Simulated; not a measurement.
# LaTiO2N (P1, No. 1, 20 atoms in the cell; start mp-754453)

All values below come from r²SCAN (plane waves, PAW).

Numerical settings: plane-wave cutoff 560 eV, 6×6×4 k mesh (along the axes of the cell as run), Fermi–Dirac smearing 0.01 eV, no spin polarisation, scalar-relativistic PAW data made under PBE.

Cell (relaxed at this level):

```
CELL_PARAMETERS angstrom
      5.60418    -0.03078     0.00793
     -0.06865     5.58802    -0.00405
      0.00562    -0.01072     7.86259
ATOMIC_POSITIONS crystal
  La 0.49857 0.00598 0.77181
  La 0.50298 0.00840 0.24080
  La 0.00461 0.49954 0.24275
  La 0.00749 0.50321 0.76832
  Ti 0.51180 0.51066 0.00379
  Ti 0.50766 0.50470 0.51399
  Ti 0.99390 0.99266 0.00762
  Ti 0.00300 0.00079 0.50241
  N  0.25528 0.75973 0.98755
  N  0.55094 0.53312 0.74106
  N  0.74033 0.23881 0.00717
  N  0.75815 0.74323 0.04719
  O  0.23063 0.73646 0.50289
  O  0.23672 0.25565 0.95122
  O  0.25723 0.23219 0.54440
  O  0.43515 0.45224 0.24966
  O  0.74024 0.76127 0.44476
  O  0.76413 0.25844 0.48002
  O  0.94236 0.96237 0.73896
  O  0.05897 0.04053 0.25367
```

```yaml
band_gap: 0.69 eV
direct gap at Γ: 0.72 eV
```

Spin–orbit coupling is not included.

The computed numbers hold no vibrational or temperature effects.

A start named mp-… is a Materials Project structure, which need not be a measured phase.

The program is a code for electronic structure.
